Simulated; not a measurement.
Take HfSi₂ (space group Cmcm, No. 63; a = 3.650 Å, b = 14.350 Å, c = 3.635 Å) as the base. Axes: x, y, z lie along a, b, c of the conventional cell.

Structures relaxed with plane-wave PAW DFT at the PBEsol level (unnamed code 420 eV), spin-orbit coupling left out.

Base:

Simulated powder pattern, Co Kα, λ = 1.79026 Å (kinematic, ideal powder, no thermal factors, no anomalous dispersion; the 10 strongest lines at most, above 2 %, up to 2θ = 90°):

```json
[
 {"2θ (°)": "28.90", "I/Imax (%)": "26", "hkl": "(040)"},
 {"2θ (°)": "29.31", "I/Imax (%)": "45", "hkl": "(110)"},
 {"2θ (°)": "32.05", "I/Imax (%)": "67", "hkl": "(021)"},
 {"2θ (°)": "35.93", "I/Imax (%)": "15", "hkl": "(130)"},
 {"2θ (°)": "41.35", "I/Imax (%)": "24", "hkl": "(111)"},
 {"2θ (°)": "43.96", "I/Imax (%)": "17", "hkl": "(060)"},
 {"2θ (°)": "46.49", "I/Imax (%)": "100", "hkl": "(131)"},
 {"2θ (°)": "46.75", "I/Imax (%)": "31", "hkl": "(150)"},
 {"2θ (°)": "53.23", "I/Imax (%)": "17", "hkl": "(061)"},
 {"2θ (°)": "68.50", "I/Imax (%)": "17", "hkl": "(221)"}
]
```

After one change:

Simulated powder pattern, Co Kα, λ = 1.79026 Å (kinematic, ideal powder, no thermal factors, no anomalous dispersion; the 10 strongest lines at most, above 2 %, up to 2θ = 90°):

```
2θ (°)  I/Imax (%)
------  ----------
30.10           23
30.54           43
31.64           69
41.72           23
45.85           17
47.24          100
48.78           28
54.44           15
57.29           17
70.72           16
```

Q: Name the change that was made.
A) biaxial strain +4.68 %, plane normal [001], relaxed out of plane
B) biaxial strain −3.92 %, plane normal [001], relaxed out of plane
C) biaxial strain +2.12 %, plane normal [001], relaxed out of plane
D) isotropic strain −2.96 %

A: B, biaxial strain −3.92 %, plane normal [001], relaxed out of plane. Its volume per atom is 15.05 Å³ against 15.87 Å³, and its space group is Cmcm (No. 63).

Stability against distortions was not tested. All final runs are without spin polarisation.
